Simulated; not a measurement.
These are PBE (plane waves to 420 eV, PAW) values and carry that method's errors.

Electrostatic potential energy of an electron, averaged over planes parallel to the surface, in eV from the Fermi level, for SiH3 on the (100) surface of germanium (p(2x2) alternately buckled dimers; a constructed slab, bottom: dihydride, held), one in a cell of 66 Å², started at the site 'hollow Ge-Ge-Ge-Ge over Ge at depth 3.2 Å':

```tsv
z (Å)	V (eV)
5.37	4.40
5.65	4.40
5.93	4.40
6.21	4.40
6.50	4.40
6.78	4.40
7.06	4.40
7.34	4.39
7.63	4.39
7.91	4.37
8.19	4.33
8.47	4.24
8.75	4.01
9.04	3.45
9.32	1.91
9.60	-0.36
9.88	-0.84
10.17	-1.90
10.45	-3.31
10.73	-3.78
11.01	-3.27
11.30	-2.90
11.58	-3.17
11.86	-3.97
12.14	-4.20
12.43	-3.59
12.71	-3.13
12.99	-3.30
13.27	-4.02
13.56	-4.24
13.84	-3.62
14.12	-3.09
14.40	-3.22
14.69	-3.96
14.97	-4.28
15.25	-3.72
15.53	-3.14
15.81	-3.16
16.10	-3.87
16.38	-4.25
16.66	-3.80
16.94	-3.22
17.23	-3.17
17.51	-3.76
17.79	-4.12
18.07	-3.67
18.36	-2.95
18.64	-3.09
18.92	-3.94
19.20	-4.91
19.49	-5.37
19.77	-5.20
20.05	-4.42
20.33	-3.74
20.62	-2.90
20.90	-1.44
21.18	0.31
21.46	1.73
21.75	2.59
22.03	2.76
22.31	2.28
22.59	1.68
22.88	1.59
23.16	2.08
23.44	2.48
23.72	3.24
24.00	3.81
24.29	4.01
24.57	4.10
24.85	4.14
25.13	4.15
25.42	4.16
25.70	4.16
25.98	4.16
26.26	4.16
26.55	4.16
26.83	4.16
27.11	4.16
27.39	4.16
27.68	4.16
27.96	4.16
```

Model: 44-atom slab, 11.3 Å thick at the start with caps and adatoms under the adsorbate (thin: gaps and levels are the slab's own), 3x3x1 mesh, Fermi-Dirac 0.01 eV, dipole correction, 24 atoms held, the rest relaxed; no symmetry held; spin-polarised, no spin-orbit, no U, no dispersion correction. The slab shows no gap over 0.04 eV on its mesh. The starting moment vanished. At the end it is bonded to Ge. In PBE it is, or lies within 0.03 eV of, the lowest of the starts that converged.

Inside the slab the curve is that of the smoothed PAW potential: its depth and ripples depend on how the cores are treated, and the true average is deeper. The flat stretches in the vacuum don't depend on this.

The vacuum level lies 4.16 eV above the Fermi level over the top face and 4.40 eV above it under the bottom face.
